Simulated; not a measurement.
Subject: the energy of one form of LiH over another. The value is E(A) − E(B), in meV per atom.

A: LiH (P6₃/mmc), 4 atoms in the cell; this is a structure built by hand that this text hasn't matched to a measured one, k-point mesh 12×12×8 on the run's own vectors.
```xyz
4
Lattice="3.2533 0.0000 0.0000 -1.6267 2.8175 0.0000 0.0000 0.0000 4.0743" Properties=species:S:1:pos:R:3 pbc="T T T"
Li     0.0000     1.8783     1.0186
H      0.0000     1.8783     3.0557
Li     1.6267     0.9392     3.0557
H      1.6267     0.9392     1.0186
```

B: LiH (wurtzite, P6₃mc), 4 atoms in the cell; this is a structure built by hand that this text hasn't matched to a measured one, k-point mesh 12×12×8 on the run's own vectors.
```yaml
crystal:
  lattice:
    - [3.13581, 0.00000, 0.00000]
    - [-1.56791, 2.71569, 0.00000]
    - [0.00000, 0.00000, 4.53330]
  atoms:
    - { symbol: Li, position: [0.33333, 0.66667, 0.02054] }
    - { symbol: H, position: [0.66667, 0.33333, 0.10446] }
    - { symbol: Li, position: [0.66667, 0.33333, 0.52054] }
    - { symbol: H, position: [0.33333, 0.66667, 0.60446] }
```

All numbers come from an electronic-structure code, plane waves with PAW, the program's default PAW set, cutoff 420 eV, 500 eV for r2SCAN. The structures are at rest with PBE; other levels are single points on them. HSE06 runs on coarser k-point meshes, mended by the PBE difference between the two meshes. Neutral cells; Fermi-Dirac smearing of at most 0.05 eV in the solids, energies taken to zero width. The lattices are those relaxed with PBE, so at other levels the solids can be strained, which adds to the spread. A dispersion term (D3(BJ), or D4 for r2SCAN) was computed beside these levels and is taken off wherever the name lacks it. No zero-point or thermal terms.

Task: Give the value at the level HSE06.

Result: -6 meV/atom for A less B, so LiH (P6₃/mmc) (A) lies lower.

Task: What do the other levels give, and how wide is the spread?

Result: 
```csv
Functional,value (meV/atom),less HSE06
r2SCAN,-7,-1
```

The levels span only 1 meV/atom, too little to tell them apart.
